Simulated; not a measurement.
The parent structure is ZrS2 in the CdI2 type structure (space group P-3m1, No. 164; a = 3.578 Å, c = 5.540 Å; layered, stacked along the Cartesian z axis).

Level of theory: plane-wave PAW DFT at the PBEsol-D3(BJ) level (unnamed code 420 eV), no spin-orbit coupling.

Base values:

The gap character is indirect, Γ → L and the width of the top valence band is 2.29 eV. The volume per atom comes out as 20.47 Å³ and the band gap is 0.29 eV.

Modification: every S is replaced by O; the structure is relaxed again.

Task: Estimate the effect on the gap character.

Result: The gap character goes from indirect, Γ → L to indirect, K–Γ (71 % along) → K.

Task: Estimate the effect on the width of the top valence band.

Result: The width of the top valence band falls by 1.33 eV to 0.96 eV.

Task: Estimate the effect on the volume per atom.

Result: The volume per atom drops by 6.96 Å³ to 13.51 Å³.

Task: How does this affect the band gap?

Result: The band gap increases by 3.63 eV, from 0.29 eV to 3.92 eV.

No phonon test of stability was made. As relaxed here, ZrO2 is a hypothetical phase, not in the database extracts checked. The zero or small gap of ZrS2 can change with the level of theory.
